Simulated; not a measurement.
# Worked example: self-consistent single point of KHF2 (I4/mcm, 8 atoms in the cell) in the unnamed code

Computed with LDA (PW92), PAW files made with PBE (plane waves; the unnamed code).

This input was run:

Unnamed-code input:
```yaml
# KHF2
crystal:
  lattice:
    - [-2.79945500, 2.79945500, 3.35283500]
    - [2.79945500, -2.79945500, 3.35283500]
    - [2.79945500, 2.79945500, -3.35283500]
  atoms:
    - { symbol: K, position_ang: [0.00000000, 0.00000000, 5.02925250] }
    - { symbol: K, position_ang: [0.00000000, 0.00000000, 1.67641750] }
    - { symbol: H, position_ang: [0.00000000, 2.79945500, 0.00000000] }
    - { symbol: H, position_ang: [2.79945500, 0.00000000, 0.00000000] }
    - { symbol: F, position_ang: [1.99287603, -0.80657897, 3.35283500] }
    - { symbol: F, position_ang: [0.80657897, 3.60603397, -0.00000000] }
    - { symbol: F, position_ang: [0.80657897, 1.99287603, 3.35283500] }
    - { symbol: F, position_ang: [1.99287603, 0.80657897, -0.00000000] }
kpoints:
  mp_grid: { grid: [7, 7, 7] }
hamiltonian:
  xc: lda
  pseudopotentials: { paw: { folder: ./paw }, kind: paw }
scf:
  occupations: { method: fermi_dirac, width: 0.05 }
output:
  forces: true
  eigenvalues: true
  stress: true
```

Log, with long lists cut:

```
WARN basis.ecutwfc = 420 eV, the default
WARN dft: RAYON_NUM_THREADS=1 ignored (pool sized by the plan → 1); use --threads N
Pseudopotentials: kind: paw
Pseudopotential: K, paw, valence charge 9
Pseudopotential: H, paw, valence charge 1
Pseudopotential: F, paw, valence charge 7
Crystal: 8 atoms, lattice volume = 105.104 Å³
Basis set: ecut = 420 eV, 2075 PW (Γ)
Bands: 32, of which v1, the nominal top of the filled ones, is band 24 counted from 1 (23 counted from 0)
Symmetry: 16 space group operations
Space group: I4/mcm (ITA 140), of the structure as read, at distance tolerance 4.7e-5 Å
k-points: 40 of 343
PAW frozen core: K, regenerated for the run's functional, and the local potential with it
PAW frozen core: F, regenerated for the run's functional, and the local potential with it
Initial density: superposition of atomic densities (chi_scale 0.1, normalization cell, long waves kept (reshape's long-wave potential 0.00 eV rms))
Initial wavefunctions: pseudopotential atomic-orbital guess
Eigensolver: davidson
Functional: x = slater, c = lda
SCF iter   1: F=—  HF=-6213.467389 eV  |F-HF|=—  |Δ(HF+E_count)|=         —  Δρ=1.31e-1  dr2=1.95e1  ethr=3.10e-3  ⟨swp⟩=8.6  Hψ=6704  notcnv=0  defer=1
all-band conjugate gradients solve this SCF's bands
preconditioner: auto → Resta (q_TF=auto, 2.394 Å⁻¹)
SCF iter   2: F=—  HF=-6207.563153 eV  |F-HF|=—  |Δ(HF+E_count)|=    5.90e0  Δρ=5.03e-2  dr2=2.67e0  ethr=3.10e-3  ⟨swp⟩=4.0  Hψ=3385  notcnv=0  defer=110
SCF iter   3: F=—  HF=-6206.701888 eV  |F-HF|=—  |Δ(HF+E_count)|=   8.61e-1  Δρ=1.78e-2  dr2=7.64e-1  ethr=3.10e-3  ⟨swp⟩=3.0  Hψ=2254  notcnv=0  defer=110
SCF iter   4: F=—  HF=-6206.353958 eV  |F-HF|=—  |Δ(HF+E_count)|=   3.48e-1  Δρ=6.21e-3  dr2=5.35e-2  ethr=1.59e-3  ⟨swp⟩=3.7  Hψ=2828  notcnv=0  defer=95
SCF iter   5: F=—  HF=-6206.339294 eV  |F-HF|=—  |Δ(HF+E_count)|=   1.47e-2  Δρ=1.14e-3  dr2=1.13e-3  ethr=1.11e-4  ⟨swp⟩=3.5  Hψ=2104  notcnv=0  defer=95
SCF iter   6: F=—  HF=-6206.339744 eV  |F-HF|=—  |Δ(HF+E_count)|=   4.51e-4  Δρ=2.38e-4  dr2=5.78e-5  ethr=2.36e-6  ⟨swp⟩=2.9  Hψ=2400  notcnv=0  defer=95
SCF iter   7: F=—  HF=-6206.339762 eV  |F-HF|=—  |Δ(HF+E_count)|=   1.71e-5  Δρ=3.72e-5  dr2=2.21e-6  ethr=1.20e-7  ⟨swp⟩=2.3  Hψ=1840  notcnv=0  defer=95
SCF iter   8: F=-6206.339763 eV  HF=-6206.339763 eV  |F-HF|=1.89e-8  |Δ(HF+E_count)|=   1.09e-6  Δρ=6.72e-6  dr2=6.65e-8  ethr=2.08e-10  ⟨swp⟩=11.7  Hψ=8569  notcnv=0
SCF 1 converged in 8 iterations: F = -6206.339763 eV  dr2 = 6.65e-8
SCF converged after 8 iterations
Free energy (F): -6206.339763 eV
Harris-Foulkes:  -6206.339763 eV  (|F-HF|=1.89e-8)
Internal energy: -6206.339763 eV  (E = F + TS)
E sigma→0 (E₀):  -6206.339763 eV
Fermi energy:    3.325368 eV
--- Per-component energies (eV) ---
  E_band       = -399.476964
  E_kinetic    = 1321.381047
  E_local      = -3554.073725  (includes V_loc(G=0)·N_el)
  E_nonlocal   = 389.918075
  E_hartree    = 1271.610743
  E_xc         = -585.643635
  E_vxc        = -741.685414  (∫ρ·V_xc dr)
  E_paw        = -2254.334805  (= ΣΔE_a)
  E_vpaw       = -358.237056  (= ΣTr[D̂ρ^β])
  E_aug_tail   = 0.001331  (compensation charges beyond the density's cutoff)
  E_ewald      = -2796.166800
  E_core_change = 0.968007  (= ΣΔE_core)
  E_smearing   = -0.000000  (= −TS)
  E_closure    = -0.000000  (closes the sum)
  Σ components = -6206.339763   (vs F -6206.339763, Δ=0.00e0)
--- Forces (eV/Å), atoms counted from 1 ---
  atom   1  K      0.00000000     0.00000000     0.00000000
  atom   2  K      0.00000000    -0.00000000     0.00000000
  atom   3  H     -0.00000000    -0.00000000     0.00000000
  atom   4  H     -0.00000000     0.00000000     0.00000000
  atom   5  F     -0.08030591    -0.08030591     0.00000000
  atom   6  F      0.08030591     0.08030591     0.00000000
  atom   7  F      0.08030591    -0.08030591    -0.00000000
  atom   8  F     -0.08030591     0.08030591    -0.00000000
  max |Σ_I F_I| component: 2.78e-17 eV/Å
--- Stress (GPa, compression-positive) ---
       -2.296104      -0.000000       0.000000
       -0.000000      -2.296104       0.000000
       -0.000000      -0.000000      -2.432009
  P = ⅓ Tr σ = -2.3414 GPa (-23.414 kbar)
  The stress holds the Pulay correction. Without it, at fixed plane waves, as pw.x and ABINIT print it: P = -2.7549 GPa
--- Band table (eV; the first three rows and the last of 40) ---
  k-point 0: bands = ["-25.2457", "-25.0999", "-20.2908", "-20.1022", "-19.0039", "-19.0039", "-9.3700", "-8.9664", "-8.9664", "-8.8698", "-8.8698", "-8.6058", "-4.9349", "-4.4216", "-1.4303", "-1.4303", "-1.3102", "-0.8879", "-0.6184", "-0.4856", [...]
  k-point 1: bands = ["-25.2396", "-25.1026", "-20.2849", "-20.1226", "-19.0064", "-18.9994", "-9.3558", "-8.9762", "-8.9222", "-8.8902", "-8.8686", "-8.5987", "-4.8753", "-4.4815", "-1.4019", "-1.2966", "-1.2760", "-0.9040", "-0.6422", "-0.5428", [...]
  k-point 2: bands = ["-25.2256", "-25.1086", "-20.2718", "-20.1663", "-19.0121", "-18.9915", "-9.3213", "-8.9978", "-8.9346", "-8.8688", "-8.8204", "-8.5828", "-4.7410", "-4.5727", "-1.3341", "-1.2667", "-1.2196", "-0.9387", "-0.7120", "-0.6839", [...]
  k-point 39: bands = ["-25.1894", "-25.1272", "-20.3145", "-20.1436", "-19.0347", "-19.0283", "-9.2496", "-8.9466", "-8.9443", "-8.7649", "-8.7620", "-8.5387", "-4.8903", "-4.2745", "-1.7857", "-1.4760", "-1.3888", "-1.0435", "-0.9508", "-0.5079", [...]
```

The run converged in 8 iterations.

The starting cell comes from a database of computed structures (which also holds hypothetical and non-ambient phases and stackings), without a prior relaxation at this level. The unnamed code's pressure includes its estimate of the finite-basis (Pulay) stress.
